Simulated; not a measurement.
Fault energy of cubic CdTe on sliding a {111} shuffle plane along <112>

Cell of 6 layers at fixed height, atoms free along the normal alone. Materials are held in the type named, stable or not.

Calculation: PBE (plane waves to 420 eV, PAW). Scalar-relativistic, without spin–orbit coupling; with elements this heavy it can move edges by tenths of an eV.

| slide (a/6<112>) | γ (mJ/m²) |
|---|---|
| 0.2 | 34 |
| 0.4 | 129 |
| 0.5 | 195 |
| 0.6 | 266 |
| 0.8 | 394 |
| 1.25 | 422 |
| 1.5 | 461 |
| 1.75 | 577 |
